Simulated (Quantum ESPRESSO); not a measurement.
Worked example: self-consistent single point of Hf2Si (Fmm2, 6 atoms in the cell) in Quantum ESPRESSO.

Computed with PBEsol, PseudoDojo standard norm-conserving (PBESOL) pseudopotentials (plane waves; Quantum ESPRESSO).

The change in words: lattice scaled by 0.98; degauss: 0.0073499 Ry → 0.0036749 Ry; K_POINTS: automatic 4 4 4 0 0 0 → automatic 5 5 5 0 0 0. Reference geometry:
```yaml
crystal:
  lattice:
    - [-3.28518, 3.28518, 2.59057]
    - [3.28518, -3.28518, 2.59057]
    - [3.28518, 3.28518, -2.59057]
  atoms:
    - { symbol: Hf, position: [0.84351, 0.65649, 0.50000] }
    - { symbol: Hf, position: [0.15649, 0.34351, 0.50000] }
    - { symbol: Hf, position: [0.66187, 0.16187, 0.82374] }
    - { symbol: Hf, position: [0.34351, 0.84351, 0.18702] }
    - { symbol: Si, position: [0.75000, 0.75000, 0.00000] }
    - { symbol: Si, position: [0.25000, 0.25000, 0.00000] }
```

Reference input (self-consistent single point, DFT, PBEsol, plane waves, PseudoDojo standard norm-conserving (PBESOL) pseudopotentials): ecutwfc = 60 Ry; occupations = smearing; smearing = gaussian; degauss = 0.0073499 Ry; potentials = {Hf: Hf.upf, Si: Si.upf}; K_POINTS = automatic 4 4 4 0 0 0; conv_thr = 1e-11 Ry; mixing_beta = 0.4. This run's input differs from it in these lines:

```diff
@@ -15,3 +15,3 @@
    smearing = 'gaussian'
-   degauss = 0.0073499
+   degauss = 0.0036749
 /
@@ -25,5 +25,5 @@
 CELL_PARAMETERS {angstrom}
-  -3.2851760000     3.2851760000     2.5905730000
-   3.2851760000    -3.2851760000     2.5905730000
-   3.2851760000     3.2851760000    -2.5905730000
+  -3.2194720000     3.2194720000     2.5387620000
+   3.2194720000    -3.2194720000     2.5387620000
+   3.2194720000     3.2194720000    -2.5387620000
 ATOMIC_POSITIONS {crystal}
@@ -36,3 +36,3 @@
 K_POINTS {automatic}
-4 4 4  0 0 0
+5 5 5  0 0 0
```

Log, with long lists cut:

```
     Self-consistent Calculation

     iteration #  1     ecut=    60.00 Ry     beta= 0.40

     Threshold (ethr) on eigenvalues was too large:
     Diagonalizing with lowered threshold

     total energy              =    -468.30952435 Ry
     estimated scf accuracy    <       0.12916305 Ry

     iteration #  2     ecut=    60.00 Ry     beta= 0.40

     total energy              =    -468.31854901 Ry
     estimated scf accuracy    <       0.02173612 Ry

     iteration #  3     ecut=    60.00 Ry     beta= 0.40

     total energy              =    -468.32037111 Ry
     estimated scf accuracy    <       0.00335165 Ry

   [... 9 blocks of this kind left out ...]

     iteration # 13     ecut=    60.00 Ry     beta= 0.40

     total energy              =    -468.32086188 Ry
     estimated scf accuracy    <          3.7E-11 Ry

     iteration # 14     ecut=    60.00 Ry     beta= 0.40
     End of self-consistent calculation

     the Fermi energy is    14.7826 ev

!    total energy              =    -468.32086188 Ry
     estimated scf accuracy    <          7.2E-13 Ry
     smearing contrib. (-TS)   =      -0.00039600 Ry
     internal energy E=F+TS    =    -468.32046588 Ry

     convergence has been achieved in  14 iterations

     Forces acting on atoms (cartesian axes, Ry/au):

     atom    1 type  1   force =     0.00011365    0.00400732    0.00000000
     atom    2 type  1   force =     0.00400732    0.00011365    0.00000000
     atom    3 type  1   force =    -0.01335935   -0.01335935    0.00000000
     atom    4 type  1   force =     0.00678969    0.00678969    0.00000000
     atom    5 type  2   force =     0.00122435    0.00122435    0.00000000
     atom    6 type  2   force =     0.00122435    0.00122435    0.00000000

     Total force =     0.022074     Total SCF correction =     0.000001

          total   stress  (Ry/bohr**3)                   (kbar)     P=       60.21
   0.00040965  -0.00002758  -0.00000000           60.26       -4.06       -0.00
  -0.00002758   0.00040965  -0.00000000           -4.06       60.26       -0.00
  -0.00000000   0.00000000   0.00040854           -0.00        0.00       60.10

   JOB DONE.
```

The run converged in 14 iterations. Against the reference run the free energy rises by 16.0 meV/atom, the pressure goes from -3.41 to 6.02 GPa and the largest force goes from 0.295 to 0.486 eV/Å. Lattice, smearing and k-mesh change together here, and both meshes are coarse for a metal, so these differences aren't the effect of compression alone.

The starting cell comes from a database of computed structures (which also holds hypothetical and non-ambient phases and stackings), without a prior relaxation at this level. Its lattice was rescaled by up to half a per cent. One atom was moved a little off its site on purpose, which lowers the symmetry to Fmm2. For this run, on top of that: lattice scaled by 0.98. With a pressure of about 6 GPa the cell is away from its equilibrium volume at this level.

Cost on one core of a shared machine: roughly 3 min.
